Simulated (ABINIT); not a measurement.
ABINIT run on CaGaN (P4/nmm, 6 atoms in the cell): self-consistent single point.

Level of theory: PBEsol, PAW (JTH v2.0 PBE PAW, files made for PBE) (plane waves; ABINIT).

```
CELL_PARAMETERS angstrom
      3.57006     0.00000     0.00000
      0.00000     3.57006     0.00000
      0.00000     0.00000     7.51493
ATOMIC_POSITIONS crystal
  Ca 0.50000 0.00000 0.64921
  Ca 0.00000 0.50000 0.35079
  Ga 0.00000 0.50000 0.91869
  Ga 0.50000 0.00000 0.08131
  N  0.00000 0.50000 0.67284
  N  0.50000 0.00000 0.32716
```

Reference input (self-consistent single point, DFT, LDA (PW92), plane waves, PAW (JTH v2.0 LDA PAW)): pseudos = [Ca.LDA_PW-JTH.xml, Ga.LDA_PW-JTH.xml, N.LDA_PW-JTH.xml]; ecut = 707 eV; pawecutdg = 1415 eV; pawxcdev = 0; occopt = 7; tsmear = 0.00499791 Ha; ngkpt = 8 8 4; nshiftk = 1; shiftk = 0 0 0; potentials = JTH v2.0 LDA PAW; nband = 36; kptopt = 1. This run's input differs from it in these lines:

```diff
@@ -1,4 +1,4 @@
-# CaGaN, JTH v2.0 LDA PAW
+# CaGaN, JTH v2.0 PBE PAW
 pp_dirpath "./"
-pseudos "Ca.LDA_PW-JTH.xml, Ga.LDA_PW-JTH.xml, N.LDA_PW-JTH.xml"
+pseudos "Ca.GGA_PBE-JTH.xml, Ga.GGA_PBE-JTH.xml, N.GGA_PBE-JTH.xml"
 acell 3*1.0
@@ -22,2 +22,3 @@
 pawxcdev 0
+ixc -116133
 occopt 7
```

Its files differ too (potentials: JTH v2.0 LDA PAW → JTH v2.0 PBE PAW).

Log, with long lists cut:

```
--- !BeginCycle
solver: {iscf: 17, nstep: 50, nline: 4, wfoptalg: 10, }
tolerances: {tolvrs: 1.00E-10, }
...

     iter   Etot(hartree)      deltaE(h)  residm     nres2
 ETOT  1  -251.58766874582    -2.516E+02 5.145E-01 4.811E+01
 ETOT  2  -252.30890155586    -7.212E-01 3.663E-02 3.163E+01
 ETOT  3  -252.26330129152     4.560E-02 2.238E-02 2.209E+00
 ETOT  4  -252.25997721477     3.324E-03 9.321E-03 5.995E-01
 ETOT  5  -252.25932436985     6.528E-04 1.137E-02 5.619E-02
   [... 7 lines left out ...]
 ETOT 13  -252.25940341172     2.331E-12 8.704E-04 3.669E-08
 ETOT 14  -252.25940341167     5.167E-11 1.505E-03 2.349E-09
 ETOT 15  -252.25940341166     7.532E-12 1.352E-03 2.416E-10
 ETOT 16  -252.25940341166     1.251E-12 1.757E-03 3.708E-11
 At SCF step   16       nres2   =  3.71E-11 < tolvrs=  1.00E-10 =>converged.

 Cartesian components of stress tensor (hartree/bohr^3)
  sigma(1 1)=  8.29047509E-05  sigma(3 2)=  0.00000000E+00
  sigma(2 2)=  8.29047509E-05  sigma(3 1)=  0.00000000E+00
  sigma(3 3)=  5.43817518E-05  sigma(2 1)=  0.00000000E+00

 ----iterations are completed or convergence reached----

 reduced coordinates (array xred) for    6 atoms
       0.499999999996     -0.000000000004      0.649210000003
      -0.000000000004      0.499999999996      0.350789999997
      -0.000000000004      0.499999999996      0.918690000001
       0.499999999996     -0.000000000004      0.081309999999
      -0.000000000004      0.499999999996      0.672840000001
       0.499999999996     -0.000000000004      0.327159999999
 cartesian forces (eV/Angstrom) at end:
   [... lines left out ...]
 Fermi (or HOMO) energy (hartree) =   0.21435   Average Vxc (hartree)=  -0.37899
   [... lines left out ...]
'-kT*entropy'       : -2.58339375471389E-04
total_energy        : -2.52259404858736E+02
total_energy_eV     : -6.86432749790622E+03
...

-Cartesian components of stress tensor (GPa)         [Pressure= -2.1594E+00 GPa]
- sigma(1 1)=  2.43914157E+00  sigma(3 2)=  0.00000000E+00
- sigma(2 2)=  2.43914157E+00  sigma(3 1)=  0.00000000E+00
- sigma(3 3)=  1.59996611E+00  sigma(2 1)=  0.00000000E+00

 Calculation completed.
```

The run converged in 16 iterations. Against the reference run the pressure goes from -5.64 to -2.16 GPa and the largest force goes from 0.214 to 0.204 eV/Å.

The starting cell comes from a database of computed structures (which also holds hypothetical and non-ambient phases and stackings), without a prior relaxation at this level. The potentials were made for another functional than the one used. The run gives no clean gap (levels at the Fermi energy touch, overlap or are partly filled at this smearing), which alone does not show that the compound is a metal.

Cost on one core of a shared machine: roughly 7 min.
